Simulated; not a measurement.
## KMgF3: response to strain

The reference is KMgF$_{3}$ in the cubic perovskite structure (space group Pm-3m, No. 221).

```yaml
crystal:
  lattice:
    - [4.05412, 0.00000, 0.00000]
    - [0.00000, 4.05412, 0.00000]
    - [0.00000, 0.00000, 4.05412]
  atoms:
    - { symbol: K, position: [0.00000, 0.00000, 0.00000] }
    - { symbol: Mg, position: [0.50000, 0.50000, 0.50000] }
    - { symbol: F, position: [0.50000, 0.00000, 0.50000] }
    - { symbol: F, position: [0.00000, 0.50000, 0.50000] }
    - { symbol: F, position: [0.50000, 0.50000, 0.00000] }
```

Cartesian axes are those of the cell as printed.

Strains are applied to the cell and any free atomic positions relax.

Level of theory: PBE, scalar-relativistic without spin-orbit coupling.

```
uniaxial strain ε_zz (%)  band gap (eV)
------------------------  -------------
0                                  6.96
0.6                                   ?
1.2                                6.87
1.8                                6.83
2.4                                6.78
3                                  6.74
```

Q: Fit E_g = E₀ + Dε (ε in %) to the rows shown and predict the withheld row.

A: Least squares on the printed values gives E₀ = 6.96 eV, D = -73.6 meV per % of strain (largest residual 0.00 eV); this predicts 6.92 eV, and the run gives 6.92 eV, in agreement.

Whether these cells are dynamically stable was not tested.
